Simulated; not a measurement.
Starting geometry of a relaxation of a model of amorphous Ga₂₄O₃₈Si, as a machine-learned potential (CHGNet) left it. It is a model cell: composition and starting density were chosen by hand, and all elements were melted together.

```xyz
63
Lattice="9.2458 0.0000 0.0000 0.0000 9.2458 0.0000 0.0000 0.0000 9.2458" Properties=species:S:1:pos:R:3 pbc="T T T"
Ga     1.2006     1.3020     7.8403
Ga     2.4914     7.6306     8.4366
Ga     8.1285     1.0034     2.7657
Ga     3.4590     0.0719     5.9147
Ga     1.3995     5.3750     4.3025
Ga     7.6438     4.1931     2.6340
Ga     4.3437     5.3755     9.0009
Ga     0.6635     8.3930     3.7681
Ga     8.4823     8.5553     0.1829
Ga     0.0068     2.7347     5.0078
Ga     6.4473     8.0742     4.7242
Ga     2.7078     1.1514     2.8629
Ga     5.0080     8.0596     1.4899
Ga     3.5023     3.3765     5.2555
Ga     5.9045     8.2872     7.9655
Ga     0.6929     6.0272     1.3709
Ga     8.5643     6.9016     6.3741
Ga     5.4855     1.6579     2.9696
Ga     6.4476     4.5512     5.4805
Ga     7.7184     1.9120     7.5534
Ga     1.3564     4.8420     7.2183
Ga     7.3905     5.0277     8.7168
Ga     4.6475     5.7133     3.1887
Ga     5.0086     2.5943     7.7045
O      2.1273     1.9191     1.2938
O      1.0787     6.3404     5.8845
O      2.4509     9.0804     4.2383
O      0.4583     1.4810     3.6594
O      4.3593     0.4974     2.0547
O      6.7584     3.3176     8.4649
O      1.1672     6.7152     3.0324
O      0.0080     1.5602     6.4776
O      3.2804     5.0480     4.2050
O      0.8821     7.4186     0.1412
O      6.6090     8.4123     0.6082
O      9.1330     4.2649     3.7399
O      4.2781     6.1848     1.4374
O      4.0110     3.4933     9.2395
O      3.5678     1.8529     6.5168
O      3.9193     2.3745     3.7184
O      6.0541     1.0360     7.6556
O      4.8774     4.0325     6.3798
O      7.8360     8.0388     7.6646
O      7.0744     2.4414     2.1588
O      2.8108     5.8211     7.9813
O      8.8307     5.3120     7.6242
O      6.6512     0.5965     3.9317
O      8.9227     1.0925     8.9636
O      1.8774     4.6212     1.2565
O      5.4175     7.3995     3.3135
O      1.6185     3.7369     5.6251
O      2.0947     8.9963     7.2406
O      5.9023     6.0514     8.3246
O      7.5090     3.0908     5.7346
O      8.4603     8.1854     4.8922
O      6.9376     6.2980     5.5579
O      8.9143     8.7516     2.1012
O      4.1761     8.1985     8.9258
O      8.1670     5.2836     1.2143
O      6.0545     4.5187     3.5662
O      5.0408     8.3323     6.0898
O      1.5842     3.1470     8.2963
Si     2.3891     3.2976     0.5018
```

Method: PBE, scalar-relativistic without spin-orbit coupling (plane waves to 420 eV, PAW). Sampling: the zone centre alone; Fermi-Dirac width 0.02 eV; no spin polarisation. The cell may change its volume, not its shape.

Neighbours within Ga-Ga 2.68 Å, Ga-O 2.42 Å, Ga-Si 2.56 Å, O-O 1.58 Å, O-Si 2.12 Å, Si-Si 2.60 Å count as bonded. Two cations that share two anions don't count as bonded, nor two that share one unless they lie closer than Ga-Ga 2.61 Å, Ga-Si 2.49 Å, Si-Si 2.38 Å.

Q: What does the relaxation do?

A: The energy falls by 2 meV/atom in 8 steps, and the largest force component goes from 0.40 to 0.014 eV/Å. The run converged. The volume changes by +0.3 %, to 792.4 Å³ (the energy change holds a step of up to some meV/atom where a fresh plane-wave basis is taken at the new cell). Stress components of up to 2.7 GPa stay. Mean coordination at one set of cut-offs (metal atoms count anions alone where O, N, F or Cl are present): Ga 4.58 to 4.54, O 3.00 to 2.97, Si 4.00 to 4.00.

Q: Which 6 atoms move most, and how (Å, apart from the cell's own change and a common shift)?

A: 
```csv
atom,dx,dy,dz
O28,0.06,0.17,-0.04
O25,0.05,-0.09,-0.09
O36,-0.05,0.09,0.07
Ga3,0.04,0.07,0.08
O35,0.00,0.10,-0.01
O57,0.04,0.08,0.02
```
